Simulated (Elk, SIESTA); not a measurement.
An Elk input for a self-consistent single point of Sr2Sb (I4/mmm, 6 atoms in the cell) (DFT, LDA (PW92), all-electron FP-LAPW, Elk's shipped species files, LAPW+lo basis):

```
tasks
  0

xctype
  3

rgkmax
  8.0

gmaxvr
  14.0

nxoapwlo
  1

stype
  3

swidth
  0.00367493

avec
   -4.7803078966    4.7803078966   16.8667051719
    4.7803078966   -4.7803078966   16.8667051719
    4.7803078966    4.7803078966  -16.8667051719

sppath
  'species/'

atoms
  2   : nspecies
  'Sr.in'   : spfname
  4   : natoms; atposl, bfcmt below
  0.0000000000  0.5000000000  0.5000000000    0.0 0.0 0.0
  0.5000000000  0.0000000000  0.5000000000    0.0 0.0 0.0
  0.3219100000  0.3219100000  0.0000000000    0.0 0.0 0.0
  0.6780900000  0.6780900000  0.0000000000    0.0 0.0 0.0
  'Sb.in'   : spfname
  2   : natoms; atposl, bfcmt below
  0.1346700000  0.1346700000  0.0000000000    0.0 0.0 0.0
  0.8653300000  0.8653300000  0.0000000000    0.0 0.0 0.0

ngridk
  4 4 4
```

Task: Write the same calculation as an input for SIESTA.

Result: This is the input that was run; spellings and numerical settings could be chosen otherwise.

```
# files in the folder: Sr.psml Sb.psml (PseudoDojo LDA standard)
SystemName  Sr2Sb
SystemLabel Sr2Sb

NumberOfAtoms                6
NumberOfSpecies              2
%block ChemicalSpeciesLabel
  1 38 Sr
  2 51 Sb
%endblock ChemicalSpeciesLabel
LatticeConstant              1.0 Ang
%block LatticeVectors
    -2.529630000    2.529630000    8.925476000
     2.529630000   -2.529630000    8.925476000
     2.529630000    2.529630000   -8.925476000
%endblock LatticeVectors
AtomicCoordinatesFormat      Ang
%block AtomicCoordinatesAndAtomicSpecies
     2.529630000    0.000000000    0.000000000  1
     0.000000000    2.529630000    0.000000000  1
    -0.000000000    0.000000000    5.746399958  1
    -0.000000000    0.000000000   12.104552042  1
     0.000000000   -0.000000000    2.403987706  2
    -0.000000000    0.000000000   15.446964294  2
%endblock AtomicCoordinatesAndAtomicSpecies

XC.functional                LDA
XC.authors                   PW92
PAO.BasisSize                DZP
PAO.EnergyShift              0.01 Ry
MeshCutoff                   300 Ry
%block kgrid.MonkhorstPack
    4   0   0  0.0
    0   4   0  0.0
    0   0   4  0.0
%endblock kgrid.MonkhorstPack
OccupationFunction           FD
ElectronicTemperature        100.0 meV

MaxSCFIterations             150
SCF.Mixer.Method             Broyden
SCF.Mixer.Weight             0.1
SCF.Mixer.History            6
SCF.DM.Tolerance             1.0E-05
Diag.ParallelOverK           true
WriteForces                  true
Charge.Mulliken              end
```

Basis, cutoffs, solver keys and any potentials are the target program's own. This input uses DFT, LDA PW92, numerical atomic orbitals DZP, PseudoDojo LDA standard norm-conserving potentials (rewritten from UPF to PSML). LDA parametrisations can differ slightly between programs.

The starting cell comes from a database of computed structures (which also holds hypothetical and non-ambient phases and stackings), without a prior relaxation at this level. Its lattice was rescaled by a random factor within 2.5 % of one.
